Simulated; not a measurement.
**TaCo3, response to strain**

Take TaCo$_{3}$ (space group R-3m, No. 166; a = 5.093 Å, c = 18.511 Å (hexagonal axes); non-magnetic) as the base. Axes: x lies along a and z along c of the hexagonal cell.

Strains are applied to the cell and any free atomic positions relax; under biaxial strain the out-of-plane vector relaxes too.

Level of theory: PBEsol (plane waves to 420 eV, PAW, spin-orbit coupling left out).

Notes on the quantities. pressure: mean of the normal stresses, compression positive; energy relative to the base: free energy F.

```csv
variant,pressure,shortest interatomic distance,energy relative to the base
base,0.0 GPa,2.404 Å,0 meV/atom
"biaxial strain +1.08 %, plane normal [001], relaxed out of plane",-3.8 GPa,2.422 Å,___
isotropic strain +1.68 %,___,2.440 Å,___
uniaxial strain ε_zz = −1.42 %,___,2.400 Å,+3.9 meV/atom
```

Task: What belongs in the blanks?

Result: 
- biaxial strain +1.08 %, plane normal [001], relaxed out of plane, energy relative to the base: +4.6 meV/atom
- isotropic strain +1.68 %, pressure: -12.3 GPa
- isotropic strain +1.68 %, energy relative to the base: +24 meV/atom
- uniaxial strain ε_zz = −1.42 %, pressure: 4.2 GPa

Without a gap, meshes like the base's 9×9×9 leave anisotropic stresses uncertain by several tenths of a GPa, and small strain energies with them. No phonon test of stability was made. Starting moments died away, wholly or in part, for the base; another magnetic solution may exist. All final runs are without spin polarisation.

The program is a first-principles code.
